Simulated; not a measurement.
Response to strain in SiC

The parent structure is SiC (space group P6_3mc, No. 186; a = 3.094 Å, c = 10.129 Å).

Strains are applied to the cell and any free atomic positions relax.

Level of theory: PBE, PAW, cutoff 420 eV, without spin-orbit coupling.

Candidates:
(a) isotropic strain −3.00 %
(b) isotropic strain −0.75 %
(c) isotropic strain −2.25 %
(d) isotropic strain −1.50 %

Notes on the quantities. energy relative to the base: free energy F.

Task: Order them by energy relative to the base, highest first.

Result: (a) isotropic strain −3.00 % (+62 meV/atom), (c) isotropic strain −2.25 % (+34 meV/atom), (d) isotropic strain −1.50 % (+15 meV/atom), (b) isotropic strain −0.75 % (+3.6 meV/atom)

No phonon test of stability was made.
